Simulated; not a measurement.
A 48-atom cell of Ti vacancy + O interstitial in hcp Ti, charge 0, off equilibrium (a step of a relaxation). All values below come from PBE, PAW (plane waves to 420 eV). 4×4×4 shifted k-points, no spin polarisation. The relaxation began with Ti on host sites and O off centre in the vacancy, a start without symmetry (P1). Other starts of this defect can end lower.

```
48
Lattice="8.816 0.000 0.000 0.000 10.180 0.000 0.000 0.000 9.303" Properties=species:S:1:pos:R:3 pbc="T T T"
Ti    -0.022     3.379     3.507
Ti     1.449     0.835     3.506
Ti     1.486     4.208     1.143
Ti    -0.007     1.691     5.817
Ti    -0.005     3.395     8.113
Ti     1.470     0.843     8.114
Ti     1.457     4.241     5.811
Ti     0.005     6.792     1.161
Ti     0.000     8.484     3.498
Ti     1.468     5.924     3.487
Ti     1.438     9.281     1.139
Ti    -0.003     6.790     5.812
Ti    -0.001     8.481     8.129
Ti     1.470     5.931     8.139
Ti     1.471     9.335     5.815
Ti     2.922     1.733     1.144
Ti     2.935     3.397     3.492
Ti     4.407     0.851     3.481
Ti     4.404     4.234     1.158
Ti     2.935     1.687     5.811
Ti     2.939     3.399     8.120
Ti     4.414     0.849     8.142
Ti     4.408     4.242     5.809
Ti     2.931     6.786     1.159
Ti     2.934     8.485     3.485
Ti     4.406     5.937     3.498
Ti     4.409     9.338     1.158
Ti     2.937     6.792     5.813
Ti     2.935     8.485     8.142
Ti     4.406     5.950     8.142
Ti     4.405     9.326     5.810
Ti     5.883     1.730     1.159
Ti     5.873     3.400     3.505
Ti     7.333     0.839     3.506
Ti     7.290     4.239     1.140
Ti     5.887     1.691     5.816
Ti     5.882     3.393     8.130
Ti     7.352     0.851     8.144
Ti     7.353     4.240     5.816
Ti     5.880     6.785     1.161
Ti     5.883     8.489     3.485
Ti     7.343     5.927     3.486
Ti     7.380     9.318     1.160
Ti     5.880     6.788     5.814
Ti     5.881     8.489     8.143
Ti     7.344     5.928     8.142
Ti     7.345     9.340     5.816
O      1.226     2.404     2.167
```

### Question
Which atoms (counted from 1) feel the largest forces, and how much energy is released by the end of this relaxation?

### Answer

| atom | Fx | Fy | Fz | size (eV/Å) |
|---|---|---|---|---|
| O48 | 1.31 | 0.74 | 1.10 | 1.86 |
| Ti2 | -0.20 | 0.28 | -0.43 | 0.55 |
| Ti1 | 0.13 | -0.33 | -0.42 | 0.55 |
| Ti3 | -0.22 | -0.45 | 0.03 | 0.50 |
| Ti16 | -0.47 | 0.06 | 0.03 | 0.48 |
| Ti17 | -0.35 | -0.20 | -0.16 | 0.43 |
Relaxation lowers the energy by 0.42 eV.
